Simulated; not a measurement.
Symmetric slabs, relaxed from ideal cuts in 1x1 cells, of metallic nitrides and borides: surface energy (J/m²) by functional, in the program (plane waves, PAW). All structures are PBE's; the other columns are single points with references at the same level. No spin-orbit coupling, Hubbard U or dispersion.

```
system                                                                              PBE   LDA  PBEsol  RPBE  r2SCAN
---------------------------------------------------------------------------------  ----  ----  ------  ----  ------
beta Mo2N (100) (cut with 4 Mo + 2 N on top), ideal cut with outer spacing 2.13 Å  1.88   ___    2.26   ___    2.03
TiB2 (11-20) (cut with 2 B + Ti on top), ideal cut with outer spacing 1.52 Å       4.06  4.64     ___  3.79    4.20
MgB2 (10-11) (cut with B on top), ideal cut with outer spacing 0.35 Å              1.78  2.06    1.97  1.63    1.89
beta Mo2N (001) (cut with 2 Mo + N on top), ideal cut with outer spacing 0.09 Å    1.62  2.29     ___  1.34    1.83
```

Question: Fill in the missing entries.

Answer: 
- beta Mo2N (100) (cut with 4 Mo + 2 N on top), ideal cut with outer spacing 2.13 Å, LDA: 2.46
- beta Mo2N (100) (cut with 4 Mo + 2 N on top), ideal cut with outer spacing 2.13 Å, RPBE: 1.64
- TiB2 (11-20) (cut with 2 B + Ti on top), ideal cut with outer spacing 1.52 Å, PBEsol: 4.42
- beta Mo2N (001) (cut with 2 Mo + N on top), ideal cut with outer spacing 0.09 Å, PBEsol: 2.06

The rows are a random draw from the class, without slabs that broke up, higher cuts of a face and adsorbates that left their site. Mean shift from PBE over these rows: LDA 0.53 J/m² (from 0.29 to 0.67, 4 rows); PBEsol 0.35 J/m² (from 0.20 to 0.44, 4 rows); RPBE -0.23 J/m² (from -0.28 to -0.15, 4 rows); r2SCAN 0.15 J/m² (from 0.11 to 0.21, 4 rows).

The program is an electronic-structure code.
